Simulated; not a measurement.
Subject: the energy of one form of Si over another. The value is E(A) − E(B), in meV per atom.

A: Si (hexagonal diamond, the lonsdaleite type, P6₃/mmc), 4 atoms in the cell, k-point mesh 12×12×6 on the run's own vectors.
```
Si
1.0
    3.85136     0.00000     0.00000
   -1.92568     3.33537     0.00000
    0.00000     0.00000     6.36550
Si
4
Direct
  0.33333   0.66667   0.06294
  0.66667   0.33333   0.56294
  0.66667   0.33333   0.93706
  0.33333   0.66667   0.43706
```

B: Si (diamond, Fd-3m), 2 atoms in the cell, k-point mesh 10×10×10 on the run's own vectors.
```yaml
crystal:
  lattice:
    - [0.00000, 2.73499, 2.73499]
    - [2.73499, 0.00000, 2.73499]
    - [2.73499, 2.73499, 0.00000]
  atoms:
    - { symbol: Si, position: [0.75000, 0.75000, 0.75000] }
    - { symbol: Si, position: [0.50000, 0.50000, 0.50000] }
```

Computed with an electronic-structure code (plane waves, PAW), the program's default PAW set, cutoff 420 eV, 500 eV for r2SCAN. The structures are at rest with PBE; other levels are single points on them. HSE06 runs on coarser k-point meshes, mended by the PBE difference between the two meshes. Neutral cells; Fermi-Dirac smearing of at most 0.05 eV in the solids, energies taken to zero width. The lattices are those relaxed with PBE, so at other levels the solids can be strained, which adds to the spread. A dispersion term (D3(BJ), or D4 for r2SCAN) was computed beside these levels and is taken off wherever the name lacks it. Nuclei at rest; no vibrational terms.

Problem. Predict the value from r2SCAN.

Solution. 13 meV/atom for A less B, so Si (diamond, Fd-3m) (B) lies lower.

Problem. List the value at the remaining levels and say how far they part.

Solution. 
```csv
Method,value (meV/atom),less r2SCAN
HSE06,12,-1
```

The levels shown span only 1 meV/atom, too little to tell them apart.

The program is a first-principles code.
